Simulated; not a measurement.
# SiO2, pressure series

Consider SiO$_{2}$ (space group P3_121, No. 152).

```
SiO2
1.0
    4.94935     0.00000     0.00000
   -2.47468     4.28627     0.00000
    0.00000     0.00000     5.44191
Si O
3 6
Direct
  0.47048   0.00000   0.83333
  0.00000   0.47048   0.16667
  0.52952   0.52952   0.50000
  0.41256   0.26669   0.71428
  0.73331   0.14588   0.04761
  0.85412   0.58744   0.38094
  0.14588   0.73331   0.95239
  0.26669   0.41256   0.28572
  0.58744   0.85412   0.61906
```

Cell and atoms are relaxed at each pressure.

The values are results of PBEsol, spin-orbit coupling left out, not measurements.

```json
[
 {"pressure (GPa)": "-2", "volume per atom (Å³/atom)": "13.911"},
 {"pressure (GPa)": "-1", "volume per atom (Å³/atom)": "?"},
 {"pressure (GPa)": "0", "volume per atom (Å³/atom)": "12.827"},
 {"pressure (GPa)": "1.8", "volume per atom (Å³/atom)": "12.211"},
 {"pressure (GPa)": "4.2", "volume per atom (Å³/atom)": "11.608"},
 {"pressure (GPa)": "9", "volume per atom (Å³/atom)": "10.766"},
 {"pressure (GPa)": "30", "volume per atom (Å³/atom)": "8.843"}
]
```

Fit the third-order Birch–Murnaghan form P(V) = (3B₀/2)[(V₀/V)^(7/3) − (V₀/V)^(5/3)]·[1 + (3/4)(B₀′ − 4)((V₀/V)^(2/3) − 1)] (squares taken in P) to the rows shown and predict the withheld row.

Least squares on the printed values gives V₀ = 12.860 Å³/atom, B₀ = 32.6 GPa, B₀′ = 4.8; this predicts 13.294 Å³/atom, and the run gives 13.290 Å³/atom, 0.004 lower.

Load acts through the strain it causes; cell and atoms are relaxed under it. No phonon test of stability was made. No other phases were tried under pressure.
